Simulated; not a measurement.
Input and output of a self-consistent single point for Be3Fe (P1, 4 atoms in the cell) (unnamed code).

Method: LDA (PW92), PAW files made with PBE (plane waves; the unnamed code).

```xyz
4
Lattice="3.2390 0.0000 0.0000 0.0000 3.2390 0.0000 0.0000 0.0000 3.2390" Properties=species:S:1:pos:R:3 pbc="T T T"
Be     0.0205     1.6179     1.6175
Be     1.5949     0.0213     1.6294
Be     1.6046     1.6219    -0.0210
Fe     0.0190    -0.0221     0.0131
```
Moments meant for the start (each program seeds them in its own way; μB, in the order of the atoms Be Be Be Fe): 0.0 0.0 0.0 4.0.

Reference input (self-consistent single point, DFT, PBEsol, plane waves, PAW files made with PBE): kpoints.mp_grid.grid = 6 6 6; hamiltonian.xc = pbesol; hamiltonian.pseudopotentials = {kind: paw} (the program's default PAW files); magnetization.spin_polarized = true; scf.occupations.method = gaussian; scf.occupations.width = 0.2 eV. This run's input differs from it in these lines:

Unnamed-code input:
```diff
@@ -15,3 +15,3 @@
 hamiltonian:
-  xc: pbesol
+  xc: lda
   pseudopotentials:
```

Log, with long lists cut:

```
SCF iter   1: F=—  HF=-4686.936003 eV  |F-HF|=—  |Δ(HF+E_count)|=         —  Δρ=1.88e-1 (↑1.88e-1 ↓7.03e-2)  dr2=5.02e0  dr2_m=5.00e0  M=1.787 μB ∫|m|=1.989 μB  β_m=0.30  ethr=3.10e-3  ⟨swp⟩=4.7  Hψ=16638  notcnv=0
Mixer restart at iter 1: flushing history
all-band conjugate gradients solve this SCF's bands
preconditioner: auto → none
   [... lines left out ...]
SCF iter  11: F=—  HF=-4685.474301 eV  |F-HF|=—  |Δ(HF+E_count)|=   8.93e-9  Δρ=4.20e-6 (↑1.43e-6 ↓4.20e-6)  dr2=4.10e-9  dr2_m=2.31e-9  M=1.432 μB ∫|m|=1.572 μB  β_m=0.93  ethr=2.04e-10  ⟨swp⟩=2.2  Hψ=5439  notcnv=0  defer=178
SCF iter  12: F=-4685.474301 eV  HF=-4685.474301 eV  |F-HF|=1.21e-8  |Δ(HF+E_count)|=   1.99e-9  Δρ=4.10e-6 (↑1.84e-6 ↓4.10e-6)  dr2=1.28e-8  dr2_m=4.36e-10  M=1.433 μB ∫|m|=1.572 μB  ethr=1.86e-11  ⟨swp⟩=4.2  Hψ=12817  notcnv=0
SCF 1 converged in 12 iterations: F = -4685.474301 eV  dr2 = 1.28e-8
Magnetization: 1.4325 μB (11.7163 up, 10.2837 down)
Absolute magnetization: 1.5731 μB (∫|ρ↑−ρ↓|, with the PAW one-centre terms)
Spin contamination: 0.0376 ħ² per cell (⟨S²⟩ above its minimum at these occupations)
Per-site moments (μB) at R_I (Å): [(-0.010187163226285002, 0.9249341607555521), (-0.010156572878366634, 0.9249341607555521), (-0.01023097979112276, 0.927822709535955), (1.39020521796239, 0.927822709535955)]
Free energy (F): -4685.474301 eV
Internal energy: -4685.444239 eV  (E = F + TS)
E sigma→0 (E₀):  -4685.459270 eV
Entropy (-TS):   -0.030062 eV (-7.515 meV/atom)
Fermi energy:    11.336247 eV
--- Forces (eV/Å), atoms counted from 1 ---
  atom   1  Be    -0.17409811    -0.04382630     0.04241583
  atom   2  Be     0.30942586    -0.22440245    -0.06062147
   [... lines left out ...]
  atom   4  Fe    -0.36108192     0.34854436    -0.19301052
--- Stress (GPa, compression-positive) ---
       -9.064432      -0.164908       0.078242
       -0.164908      -9.042921       0.032307
        0.078242       0.032307      -9.055921
  P = ⅓ Tr σ = -9.0544 GPa (-90.544 kbar)
  The stress holds the Pulay correction. Without it, at fixed plane waves, as pw.x and ABINIT print it: P = -9.0975 GPa
```

The run converged in 12 iterations. Against the reference run the pressure goes from -2.84 to -9.05 GPa, the largest force goes from 0.577 to 0.538 eV/Å and the size of the net moment goes from 0.39 to 0.36 μB/atom.

The starting cell comes from a database of computed structures (which also holds hypothetical and non-ambient phases and stackings), without a prior relaxation at this level. Its atoms were displaced at random from the sites of space group no. 221. With one magnetic atom in the cell only a parallel order is possible. With a pressure of about -9 GPa the cell is away from its equilibrium volume at this level. The unnamed code's pressure includes its estimate of the finite-basis (Pulay) stress.
